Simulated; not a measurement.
**What biaxial strain +0.52 %, plane normal [001], relaxed out of plane does to KNbO3**

The parent structure is KNbO3 (space group P4mm, No. 99; a = 3.992 Å, c = 4.229 Å). Axes: x, y, z lie along a, b, c of the conventional cell.

Modification: biaxial strain +0.52 %, plane normal [001], relaxed out of plane (Cartesian); in-plane vectors clamped, the third vector and the atoms free.

The values are results of PBE/PAW, no SOC, earlier PAW set, not measurements. Γ-centred 8×8×8 mesh, Fermi–Dirac width 0.05 eV.

The volume per atom stays essentially unchanged (13.48 Å³ against 13.49 Å³) and the space group stays P4mm (No. 99). The shortest interatomic distance rises by 0.006 Å to 1.838 Å and the energy grows by 0.6 meV/atom. The pressure (mean of the normal stresses, compression positive) goes from zero to -0.99 GPa and the band gap decreases by 0.03 eV, from 1.60 eV to 1.57 eV. The gap character remains indirect, A → Γ and the width of the top valence band shrinks by 0.088 eV, from 1.50 eV to 1.42 eV. The out-of-plane strain amounts to -0.95 % and the mean in-plane stress (compression positive) amounts to -1.5 GPa.

Cost of the whole job for the changed cell (relaxation, final SCF and bands): around 100 core-seconds (rough).

Whether these cells are dynamically stable was not tested. This is not the structure that KNbO3 has at room temperature and ambient pressure.
